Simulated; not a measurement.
Response to strain in CsPbBr3

Base system: CsPbBr3 in the cubic perovskite structure (space group Pm-3m, No. 221).

```xyz
5
Lattice="6.0028 0.0000 0.0000 0.0000 6.0028 0.0000 0.0000 0.0000 6.0028" Properties=species:S:1:pos:R:3 pbc="T T T"
Cs     0.0000     0.0000     0.0000
Pb     3.0014     3.0014     3.0014
Br     0.0000     3.0014     3.0014
Br     3.0014     3.0014     0.0000
Br     3.0014     0.0000     3.0014
```

Cartesian axes are those of the cell as printed.

Strains are applied to the cell and any free atomic positions relax; under biaxial strain the out-of-plane vector relaxes too.

All numbers come from PBE, no spin-orbit coupling.

Candidates:
(a) biaxial strain −0.70 %, plane normal [001], relaxed out of plane
(b) biaxial strain +0.95 %, plane normal [110], relaxed out of plane
(c) biaxial strain −3.69 %, plane normal [001], relaxed out of plane

For the base:

The band gap is 1.78 eV.

### Question
Order them by band gap, lowest first.

### Answer
(c) biaxial strain −3.69 %, plane normal [001], relaxed out of plane (1.30 eV), (a) biaxial strain −0.70 %, plane normal [001], relaxed out of plane (1.70 eV), (b) biaxial strain +0.95 %, plane normal [110], relaxed out of plane (1.78 eV)

With Pb present, leaving out spin-orbit coupling can change the band edges. Whether these cells are dynamically stable was not tested. Many cubic perovskites are stable only at high temperature; tilts and polar distortions were not tested. This is not the structure that CsPbBr3 has at room temperature and ambient pressure.
